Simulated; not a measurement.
wurtzite GaAs, (0001) cell, strained to GaP (GaAs held in this type, which need not be the stable form; held in plane at the lattice of GaP): strain -4.15 and -4.15 % in plane, +1.58 % along the normal after relaxing.

```xyz
4
Lattice="3.8816 0.0000 0.0000 -1.9408 3.3616 0.0000 0.0000 0.0000 6.7794" Properties=species:S:1:pos:R:3 pbc="T T T"
Ga     0.0000     2.2410     0.0344
As     0.0000     2.2410     2.5146
Ga     1.9408     1.1205     3.4241
As     1.9408     1.1205     5.9043
```

Levels used, each named beside its values: PBE (plane waves to 420 eV, PAW); HSE06 (plane waves to 420 eV, PAW); HSE06 with spin-orbit coupling (plane waves to 420 eV, PAW). Geometries and values that name no level are of the first. Values not marked SOC have no spin–orbit coupling; PBE gaps are too small against experiment. Its k-point mesh 6×6×3, Fermi–Dirac width 0.01 eV. HSE06 ran on meshes of its own (6×6×3); its edges and gaps are taken over the mesh and over extra points off it, mostly where PBE has its edges.

All levels ran on one geometry.

```json
[
 {"level": "HSE06", "mesh": "6×6×3", "gap (eV)": "1.13", "valence edge over the mean potential (eV)": "1.97", "conduction edge (eV)": "3.10"},
 {"level": "HSE06+SOC", "mesh": "6×6×3", "gap (eV)": "1.01", "valence edge over the mean potential (eV)": "2.10", "conduction edge (eV)": "3.10"}
]
```
